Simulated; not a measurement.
Functionals compared on H on the 1x1 (100) surface of rock-salt NbC (cut with top plane C + Nb), one in a 2x2 cell, started at the site 'top Nb', in the program (plane waves, PAW). The structure was relaxed with PBE; the other rows are single points on it, each with its references at the same level. Cutoff 420 eV.

Slab: 33 atoms, 6.8 Å thick at the start under the adsorbate (thin: gaps and levels are the slab's own); k 5x5x1, smearing 0.1 eV, dipole-corrected; 16 atoms held, the rest relaxed; held to the start's symmetry, so lower structures may exist; no spin, no spin-orbit, no U, no dispersion correction. At the end it is bonded to Nb. In PBE this state lies 0.05 eV over the lowest of the starts that converged ('top C'). These notes are the PBE run's. Adsorption energies are against ½ H2(g). A negative adsorption energy means that the adsorbate is more stable on the surface than in its reference.

```tsv
functional	adsorption energy (eV)	work function of the top face (eV)	change of the work function (eV)	rough cost of the single point
PBE	0.35	4.75	1.16	–
RPBE	0.41	4.62	1.20	roughly 90 core-seconds
```

The program is a quantum-chemistry and plane-wave code.
